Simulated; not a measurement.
# Effect of uniaxial strain ε_zz = −1.00 % on ZrS2

Start from ZrS2 in the CdI2 type structure (space group P-3m1, No. 164; a = 3.635 Å, c = 5.720 Å; layered, stacked along the Cartesian z axis). Axes: x lies along a and z along c of the hexagonal cell.

One thing is altered: the cell is compressed by 1.00 % along z with no lateral relaxation; the atoms relax in the strained cell.

The values are results of PBE-D3(BJ), PAW, 420 eV (scalar-relativistic without spin-orbit coupling), not measurements. k-mesh 10×10×6 (Γ-centred); smearing 0.05 eV (Fermi–Dirac).

The volume per atom drops by 0.218 Å³ to 21.60 Å³ and the space group is still P-3m1 (No. 164). The shortest interatomic distance hardly moves (2.557 Å against 2.555 Å) and the energy grows by 0.3 meV/atom. The pressure (mean of the normal stresses, compression positive) goes from zero to 0.25 GPa and the band gap decreases by 0.06 eV, from 0.66 eV to 0.60 eV. The gap character stays indirect, Γ → L and the width of the top valence band rises by 0.05 eV to 2.12 eV. The valence-band top at Γ (three highest levels, from the VBM) becomes 0.00, -0.30, -0.30 eV (base: 0.00, -0.24, -0.24 eV) and the largest internal atomic displacement amounts to 0.012 Å. The stress (xx, yy, zz, yz, xz, xy; compression positive) comes out as (0.11, 0.11, 0.51, 0.00, 0.00, 0.00) GPa.

No phonon test of stability was made.
